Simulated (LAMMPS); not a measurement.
Symmetric tilt boundaries about [1-10] in Ni (fcc) at 0 K, each the lowest of many starting structures.

Model: classical force field (static), pair style adp, file Ni.adp (LAMMPS).

| rotation (°) | energy | Σ | excess volume | plane |
|---|---|---|---|---|
| 70.5 | 1.02 J/m² | 3 | 0.07 Å | (112) |
| 109 | 0.069 J/m² | 3 | 0.01 Å | (111) |
| 130 | 1.12 J/m² | 11 | 0.28 Å | (332) |
